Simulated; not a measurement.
Consider a periodic stack without vacuum, rock-salt MgO (1 1 1) on wurtzite AlN (0 0 1) (film strained to the substrate, faces as cut): substrate slab Al6N6, film Mg5O4, surface cells [[0, 1], [-1, 0]] and [[0, -1], [1, -1]], film strained by +4.1 and +4.1 %, faces Al/N and Mg/Mg as cut (like faces can put a slab off its formula). Its start:

```yaml
crystal:
  lattice:
    - [3.13025, 0.00000, -0.02019]
    - [1.56513, 2.71088, -0.02164]
    - [-1.36320, -1.25404, 27.93600]
  atoms:
    - { symbol: Al, position: [0.26496, 0.30159, 0.04005] }
    - { symbol: Al, position: [0.66324, 0.69120, 0.13193] }
    - { symbol: N, position: [0.32393, 0.34722, 0.11089] }
    - { symbol: N, position: [0.68291, 0.72410, 0.19968] }
    - { symbol: Al, position: [0.35499, 0.40260, 0.22287] }
    - { symbol: Al, position: [0.70785, 0.78239, 0.31328] }
    - { symbol: N, position: [0.36939, 0.43716, 0.28978] }
    - { symbol: N, position: [0.72064, 0.81590, 0.37997] }
    - { symbol: Al, position: [0.39278, 0.49467, 0.40395] }
    - { symbol: Al, position: [0.74309, 0.87127, 0.49473] }
    - { symbol: N, position: [0.40405, 0.52563, 0.47041] }
    - { symbol: N, position: [0.74559, 0.89273, 0.56151] }
    - { symbol: Mg, position: [0.08192, 0.24036, 0.59994] }
    - { symbol: Mg, position: [0.30019, 0.49455, 0.69210] }
    - { symbol: Mg, position: [0.64980, 0.86988, 0.77902] }
    - { symbol: Mg, position: [0.00723, 0.24602, 0.86450] }
    - { symbol: Mg, position: [0.38217, 0.62610, 0.95291] }
    - { symbol: O, position: [0.61721, 0.80092, 0.65675] }
    - { symbol: O, position: [0.97405, 0.18461, 0.74327] }
    - { symbol: O, position: [0.33069, 0.56121, 0.82887] }
    - { symbol: O, position: [0.69011, 0.93647, 0.91355] }
```

The start was prepared with a machine-learned potential, and the result is one local minimum, with the in-plane cell held and forces under 0.04 eV/Å; the film can end far from its bulk form.

Method: PBE (plane waves to 420 eV, PAW). No spin–orbit coupling; the runs are not spin-polarised; PBE gaps are too small against experiment. Its k-point mesh 8×8×1, Fermi–Dirac width 0.05 eV.

Q: Predict the relaxed interface.

A: The interface area is 8.5 Å². The period is 27.94 Å. The gaps between the outermost planes at the two interfaces comes out as 1.14 and 2.32 Å. The Al–Mg contacts across the interfaces within 1.22 times the sum of covalent radii is 3, mean 2.94 Å. The Mg–N contacts across the interfaces within 1.22 times the sum of covalent radii is 3, mean 2.14 Å. The two interfaces are unlike: N faces Mg at one, Al faces Mg at the other.
